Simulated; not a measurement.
O on the Hf site in monoclinic HfO2 (start: the Hf site; 96-site cell, 2×2×2 shifted sampling), charge −1. Calculation: PBE, PAW (plane waves to 420 eV).

```
Item                                                   Result
--------------------------------------------  ---------------
total energy of the defect cell               -524389.3120 eV
total energy of the perfect cell              -539573.7597 eV
μ(Hf) in hcp Hf, atoms added −1                -15721.3624 eV
μ(O) in O2 molecule in a box, atoms added +1     -564.9684 eV
Δμ(Hf), O-rich                                     -10.381 eV
Δμ(O), O-rich                                        0.000 eV
valence-band maximum on the cell's zero             13.691 eV
image correction with alignment                      0.484 eV
Fermi level above the maximum                         1.40 eV
```

**Question.** Work out the formation energy.

**Answer.** E_f = E(defect) − E(perfect) − Σ n μ + q (E_VBM + E_F) + E_corr = 15184.448 − (15166.775) + (-15.091) + (0.484) = 3.07 eV.
